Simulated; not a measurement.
GeSe: response to strain

Consider GeSe in the GeS type structure (space group Pnma, No. 62; a = 10.520 Å, b = 3.824 Å, c = 4.143 Å; layered, stacked along the Cartesian x axis). Axes: x, y, z lie along a, b, c of the conventional cell.

Strains are applied to the cell and any free atomic positions relax; under biaxial strain the out-of-plane vector relaxes too.

Computed with PBEsol-D3(BJ)/PAW, no spin-orbit coupling.

Notes on the quantities. pressure: mean of the normal stresses, compression positive.

```json
[
 {"case": "base", "volume per atom": "20.83 Å³", "pressure": "0.00 GPa", "band gap": "0.11 eV", "largest internal atomic displacement": "–"},
 {"case": "biaxial strain +3.38 %, plane normal [001], relaxed out of plane", "volume per atom": "22.69 Å³", "pressure": "-0.78 GPa", "band gap": "0.51 eV", "largest internal atomic displacement": "–"},
 {"case": "uniaxial strain ε_xx = +2.42 %", "volume per atom": "21.33 Å³", "pressure": "-0.5 GPa", "band gap": "zero", "largest internal atomic displacement": "0.049 Å"},
 {"case": "uniaxial strain ε_zz = −1.09 %", "volume per atom": "20.60 Å³", "pressure": "0.4 GPa", "band gap": "zero", "largest internal atomic displacement": "0.017 Å"},
 {"case": "tensor shear ε_xy = −1.59 %", "volume per atom": "20.83 Å³", "pressure": "0.06 GPa", "band gap": "0.13 eV", "largest internal atomic displacement": "0.035 Å"}
]
```

A case with no gap was solved on a k-mesh chosen for an insulator, which is coarse for it. No phonon test of stability was made. The final runs are not spin-polarised. The program warned that a D3 coordination switch lies within reach, so dispersion energies are less smooth here. The zero or small gap of GeSe can change with the level of theory.
